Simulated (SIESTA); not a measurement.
A self-consistent single point of the (100) slab of KZnF3 (cut from a parent of space group no. 221; 10 atoms in the cell) with SIESTA.

Method: GGA PBE, numerical atomic orbitals TZP, PseudoDojo PBE standard norm-conserving potentials (rewritten from UPF to PSML) run with SIESTA.

The change in words: lattice scaled in the plane by 0.98. Reference geometry:
```yaml
crystal:
  lattice:
    - [4.03083, 0.00000, 0.00000]
    - [0.00000, 4.03083, 0.00000]
    - [0.00000, 0.00000, 18.07110]
  atoms:
    - { symbol: K, position: [0.00000, 0.00000, 0.44401] }
    - { symbol: K, position: [0.00000, 0.00000, 0.66798] }
    - { symbol: Zn, position: [0.50000, 0.50000, 0.33202] }
    - { symbol: Zn, position: [0.50000, 0.50000, 0.55599] }
    - { symbol: F, position: [0.50000, 0.50000, 0.44401] }
    - { symbol: F, position: [0.00000, 0.50000, 0.33202] }
    - { symbol: F, position: [0.50000, 0.00000, 0.33202] }
    - { symbol: F, position: [0.50000, 0.50000, 0.66798] }
    - { symbol: F, position: [0.00000, 0.50000, 0.55599] }
    - { symbol: F, position: [0.50000, 0.00000, 0.55599] }
```

Reference input (self-consistent single point, DFT, GGA PBE, numerical atomic orbitals TZP, PseudoDojo PBE standard norm-conserving potentials (rewritten from UPF to PSML)): XC.functional = GGA; XC.authors = PBE; potentials = PseudoDojo PBE standard; PAO.BasisSize = TZP; PAO.EnergyShift = 0.005 Ry; MeshCutoff = 350 Ry; kgrid.MonkhorstPack = 4 4 1; OccupationFunction = MP; OccupationMPOrder = 0; ElectronicTemperature = 200 meV; MaxSCFIterations = 150; SCF.Mixer.Method = Pulay. This run's input differs from it in these lines:

```diff
@@ -13,4 +13,4 @@
 %block LatticeVectors
-     7.617157196    0.000000000    0.000000000
-     0.000000000    7.617157196    0.000000000
+     7.464813145    0.000000000    0.000000000
+     0.000000000    7.464813145    0.000000000
      0.000000000    0.000000000   34.149429771
@@ -21,10 +21,10 @@
      0.000000000    0.000000000   22.811067799  1
-     3.808578598    3.808578598   11.338361971  2
-     3.808578598    3.808578598   18.986843907  2
-     3.808578598    3.808578598   15.162585864  3
-     0.000000000    3.808578598   11.338361971  3
-     3.808578598    0.000000000   11.338361971  3
-     3.808578598    3.808578598   22.811067799  3
-     0.000000000    3.808578598   18.986843907  3
-     3.808578598    0.000000000   18.986843907  3
+     3.732406573    3.732406573   11.338361971  2
+     3.732406573    3.732406573   18.986843907  2
+     3.732406573    3.732406573   15.162585864  3
+     0.000000000    3.732406573   11.338361971  3
+     3.732406573    0.000000000   11.338361971  3
+     3.732406573    3.732406573   22.811067799  3
+     0.000000000    3.732406573   18.986843907  3
+     3.732406573    0.000000000   18.986843907  3
 %endblock AtomicCoordinatesAndAtomicSpecies
```

Output, abridged:

```
        iscf     Eharris(eV)        E_KS(eV)     FreeEng(eV)     dDmax    Ef(eV) dHmax(eV)
   scf:    1   -16942.873136   -17007.173281   -17007.244277  3.143512 -1.682886 43.481590
   scf:    2   -17056.515032   -17039.718084   -17039.720383  0.865359 -4.036195  9.949388
   scf:    3   -17044.161606   -17042.166666   -17042.166666  0.241221 -4.274863  5.366823
   scf:    4   -17043.392233   -17043.056635   -17043.056635  0.272696 -4.338184  0.728693
   scf:    5   -17043.112119   -17043.086174   -17043.086174  0.074723 -4.348487  0.483563
   [... 3 lines left out ...]
   scf:    9   -17043.103260   -17043.103256   -17043.103256  0.002268 -4.255506  0.009474
   scf:   10   -17043.103260   -17043.103258   -17043.103258  0.000832 -4.254626  0.002081
   scf:   11   -17043.103258   -17043.103258   -17043.103258  0.000121 -4.254325  0.000507
   scf:   12   -17043.103258   -17043.103258   -17043.103258  0.000043 -4.254377  0.000257
SCF Convergence by DM+H criterion
max |DM_out - DM_in|         :     0.0000430551
max |H_out - H_in|      (eV) :     0.0002574620
SCF cycle converged after 12 iterations

Using DM_out to compute the final energy and forces

siesta: E_KS(eV) =           -17043.1033

siesta: E_KS - E_eggbox =    -17043.1033

siesta: Atomic forces (eV/Ang):
     1   -0.000000   -0.000000   -0.045346
     2    0.000000    0.000000   -0.291721
     3    0.000000    0.000000    0.247412
     4    0.000000    0.000000    0.392688
     5   -0.000000   -0.000000   -0.183100
     6   -0.000000   -0.000000   -0.330577
     7   -0.000000   -0.000000   -0.330577
     8   -0.000000   -0.000000    0.626216
     9   -0.000000   -0.000000   -0.042287
    10   -0.000000   -0.000000   -0.042287
   Tot   -0.000000   -0.000000    0.000422
   Max    0.626216
   [... lines left out ...]
siesta: FreeEng =    -17043.103258
   [... lines left out ...]

siesta: Cell volume =        281.984176 Ang**3

siesta: Pressure (static):
siesta:                Solid            Molecule  Units
siesta:           0.00012866          0.00009243  Ry/Bohr**3
siesta:           0.01181330          0.00848651  eV/Ang**3
siesta:          18.92700030         13.59688468  kBar

siesta: Electric dipole (a.u.)  =    0.000000    0.000000    0.403755
siesta: Electric dipole (Debye) =    0.000000    0.000000    1.026243
```

The run converged in 12 iterations. Against the reference run the free energy rises by 6.4 meV/atom, the largest force goes from 0.449 to 0.626 eV/Å and the gap on the mesh goes from 3.561 to 3.610 eV.

The starting cell comes from a database of computed structures (which also holds hypothetical and non-ambient phases and stackings), without a prior relaxation at this level. The slab is cut from that crystal, and its faces are unrelaxed. One face is ZnF2 and the other KF, so the slab carries a dipole; no dipole correction is set, and the artificial field between periodic images can shift the forces and the gap. Its lattice was rescaled in the plane by a random factor within 2.5 % of one. For this run, on top of that: lattice scaled in the plane by 0.98. Spin polarisation is off, though cut faces can carry moments; a gap of a slab can lie between surface states. Values carry the incompleteness of an atom-centred basis. The basis of the alkali or alkaline-earth atoms may lack their empty d shell, which can raise the gap.

Cost on one core of a shared machine: roughly 40 s.
